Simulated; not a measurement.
Cost and result by functional for the adsorption energy of SiH3 on the 1x1 (111) surface of fcc Au (the real clean face reconstructs), one in a 2x2 cell, started at the site 'hollow Au-Au-Au over Au at depth 4.8 Å', in the program (plane waves, PAW). Single points on the PBE structure, on one kind of machine; costs are rough ratios of the slab run's core time (references not counted) to the cheapest single point. r2SCAN's cost holds its higher cutoff (500 against 420 eV). Differences are taken against r2SCAN for comparison alone: no measured value is at hand, so the table doesn't rank accuracy.

Slab: 20 atoms, 7.2 Å thick at the start under the adsorbate (thin: gaps and levels are the slab's own); k 6x6x1, smearing 0.1 eV, dipole-corrected; 8 atoms held, the rest relaxed; start symmetry kept, larger cells not searched; spin-polarised, no spin-orbit, no U, no dispersion correction. The starting moment vanished. At the end it is bonded to 3 Au. In PBE this state lies 0.09 eV over the lowest of the starts that converged ('top Au'). These notes are the PBE run's. r2SCAN: The program's check for a lower electronic state was not made. Adsorption energies are against SiH4(g) − ½ H2(g). A negative adsorption energy means that the adsorbate is more stable on the surface than in its reference.

| functional | relative cost | adsorption energy (eV) | less r2SCAN (eV) |
|---|---|---|---|
| RPBE | 1 | 0.25 | 0.42 |
| r2SCAN | 2 | -0.17 | 0.00 |
| PBE (the relaxed run's value) | – | -0.06 | 0.11 |

The values span 0.42 eV, while the single points' costs differ by a factor of roughly 2. Differences are of unrounded values.

The program is a quantum-chemistry and plane-wave code.
